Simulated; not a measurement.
Take CaSe in the rock salt structure (space group Fm-3m, No. 225; a = 5.958 Å) as the base. Axes: x, y, z lie along the cube axes.

All numbers come from an electronic-structure code, PBE, PAW, cutoff 420 eV, no spin-orbit coupling.

Base values:

```
Quantity                          Value
-----------------------------  --------
Shortest interatomic distance   2.979 Å
Pressure                       0.00 GPa
```

Perturbation: compressive biaxial strain of 1.67 % in the plane normal to [111], as in epitaxy on a mismatched substrate; the out-of-plane cell vector and the atoms relax.

What happens to the shortest interatomic distance?

The shortest interatomic distance drops by 0.021 Å, from 2.979 Å to 2.958 Å.

Estimate the effect on the pressure.

The pressure (mean of the normal stresses, compression positive) goes from zero to 1.08 GPa.

Stability against distortions was not tested.
